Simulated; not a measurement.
The parent structure is KNbO$_{3}$ in the cubic perovskite structure (space group Pm-3m, No. 221; a = 3.987 Å). Axes: x, y, z lie along the cube axes.

Calculations: PBEsol (PAW; 420 eV plane waves; no SOC), earlier PAW set.

Base values:

```
Item        Value
--------  -------
Band gap  1.53 eV
```

One thing is altered: uniaxial stress, 2 GPa tension along x; all other stress components relax to zero.

### Question
What does the calculation give for the energy relative to the base, secant Young's modulus along x and band gap after the change?

### Answer
The energy goes up by 0.4 meV/atom; the secant Young's modulus along x amounts to 380 GPa; the band gap shrinks by 0.01 eV (1.53 eV → 1.52 eV).

Load acts through the strain it causes; cell and atoms are relaxed under it. Beyond what the load breaks, stability against distortions was not tested. Many cubic perovskites are stable only at high temperature; tilts and polar distortions were not tested. This is not the structure that KNbO3 has at room temperature and ambient pressure.
